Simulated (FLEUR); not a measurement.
A self-consistent single point of SrP2Ru2 (I4/mmm, 5 atoms in the cell) with FLEUR.

Computed with PBEsol, all-electron FLAPW (FLEUR), scalar-relativistic valence.

The change in words: lattice scaled by 0.98. Reference geometry:
```xyz
5
Lattice="-2.0153 2.0153 5.6923 2.0153 -2.0153 5.6923 2.0153 2.0153 -5.6923" Properties=species:S:1:pos:R:3 pbc="T T T"
Sr     0.0000     0.0000     0.0000
P      0.0000     0.0000     7.4086
P      0.0000     0.0000     3.9759
Ru     2.0153     0.0000     2.8461
Ru     0.0000     2.0153     2.8461
```

Reference input (self-consistent single point, DFT, PBEsol, all-electron FLAPW (FLEUR), scalar-relativistic valence): Kmax = 4.1 1/bohr; GmaxXC = 14.3 1/bohr; xcFunctional = PBEs; jspins = 1; l_soc = F; mode = gauss; fermiSmearingEnergy = 0.00367493 Htr; mesh (inpgen div1-3) = 7 7 7; inpgen gamma flag = false; Gmax = 14.3 1/bohr; numbands = 0; maxIterBroyd = 40. This run's input differs from it in these lines:

```diff
@@ -3,5 +3,5 @@
 &input film=f /
--3.8083461617 3.8083461617 10.7568313274
-3.8083461617 -3.8083461617 10.7568313274
-3.8083461617 3.8083461617 -10.7568313274
+-3.7321788605 3.7321788605 10.5416954568
+3.7321788605 -3.7321788605 10.5416954568
+3.7321788605 3.7321788605 -10.5416954568
 1.0
@@ -47,5 +47,5 @@
          <bravaisMatrix>
-            <row-1>   -3.8083461616999998     3.8083461616999998    10.7568313274000005</row-1>
-            <row-2>    3.8083461616999998    -3.8083461616999998    10.7568313274000005</row-2>
-            <row-3>    3.8083461616999998     3.8083461616999998   -10.7568313274000005</row-3>
+            <row-1>   -3.7321788604999999     3.7321788604999999    10.5416954567999994</row-1>
+            <row-2>    3.7321788604999999    -3.7321788604999999    10.5416954567999994</row-2>
+            <row-3>    3.7321788604999999     3.7321788604999999   -10.5416954567999994</row-3>
          </bravaisMatrix>
```

Log, with long lists cut:

```
 Iteration:     1   Distance:      12.89289097 me/bohr^3
 Iteration:     2   Distance:      11.29791124 me/bohr^3
 Iteration:     3   Distance:       5.40549125 me/bohr^3
 Iteration:     4   Distance:       2.80380630 me/bohr^3
 Iteration:     5   Distance:       2.47622912 me/bohr^3
   [... 9 lines left out ...]
 Iteration:    15   Distance:       0.00019918 me/bohr^3
 Iteration:    16   Distance:       0.00020060 me/bohr^3
 Iteration:    17   Distance:       0.00002499 me/bohr^3
 Iteration:    18   Distance:       0.00000247 me/bohr^3
 Reset of history
 Run finished successfully
 Stop message:
   Structural relaxation: new displacements generated

[file out, last iteration]
             iter=     19
[...]
          total density-effective poten   -2.1017486382E+04
          total charge density-energy d   -4.1194643347E+02
 Updated energy parameters for spin:           1
[...]
 fermi energy and band-weighting factors:

[...]
FERMIE:
          first approx. to ef    (T=0)  :   0.413780 htr   (energy of the highest occ. eigenvalue)
          number of occ. states  (T=0)  :        959
          first approx. to seigv (T=0)  : -10.137397 htr
          sum of weights of occ. states :  24.034985
          sum of semicore charge        :   0.000000 e
          fermi energy=   0.41264 har   work function= -11.22864 ev
          number of valence electrons=  48.00000
   [... lines left out ...]
          total moment                 =     0.00000
 Direct bandgap for spin            1 :    8.6135386215707155E-003  Htr
 ---->    free energy=                    -12920.3095122519 htr
   [... lines left out ...]
 TOTAL FORCE FOR ATOM TYPE=  1  X=  0.000   Y=  0.000   Z=  0.000
                       FX_TOT= 0.000000 FY_TOT= 0.000000 FZ_TOT= 0.000000
 TOTAL FORCE FOR ATOM TYPE=  2  X=  0.000   Y=  0.000   Z= -7.363
                       FX_TOT= 0.000000 FY_TOT= 0.000000 FZ_TOT=-0.020524
 TOTAL FORCE FOR ATOM TYPE=  3  X=  0.000   Y=  3.732   Z= -5.271
                       FX_TOT= 0.000000 FY_TOT= 0.000000 FZ_TOT= 0.000000
```

The run converged in 18 iterations. FLEUR gives forces in its relaxation mode, with a further iteration, so its stop message speaks of a relaxation. Against the reference run the total energy rises by 15.8 meV/atom and the largest force goes from 0.129 to 1.055 eV/Å.

The starting cell comes from a database of computed structures (which also holds hypothetical and non-ambient phases and stackings), without a prior relaxation at this level. For this run, on top of that: lattice scaled by 0.98. Spin polarisation is off. Values depend on the basis (sphere radii, cutoffs, local orbitals), which need not be converged. Forces in this geometry exceed 1 eV/Å. The log's line on a gap gives a spacing of levels on this mesh, which the program prints for metals too.

Cost on one core of a shared machine: roughly 3 min.
